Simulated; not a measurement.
Start from TaS$_{2}$ in the CdI2 type structure (space group P-3m1, No. 164; layered, stacked along the Cartesian z axis; relaxed with 0.1 eV smearing).

```yaml
crystal:
  lattice:
    - [3.36936, 0.00000, 0.00000]
    - [-1.68468, 2.91795, 0.00000]
    - [0.00000, 0.00000, 5.94822]
  atoms:
    - { symbol: Ta, position: [0.00000, 0.00000, 0.00000] }
    - { symbol: S, position: [0.33333, 0.66667, 0.25509] }
    - { symbol: S, position: [0.66667, 0.33333, 0.74491] }
```

Calculations: r2SCAN+rVV10 (plane waves to 500 eV, PAW, scalar-relativistic without spin-orbit coupling), earlier PAW set.

For the base:

```
Quantity    Value
--------  -------
Pressure  0.0 GPa
```

Now apply this change: an isotropic linear strain of −0.90 %, atoms relaxed at fixed cell.

### Question
What happens to the energy relative to the base, largest internal atomic displacement and pressure?

### Answer
The energy rises by 2.7 meV/atom; the largest internal atomic displacement amounts to 0.025 Å; the pressure (mean of the normal stresses, compression positive) goes from zero to 1.7 GPa.

Stability against distortions was not tested. All final runs are without spin polarisation. An odd electron count without spin: TaS2.

The program is a quantum-chemistry and plane-wave code.
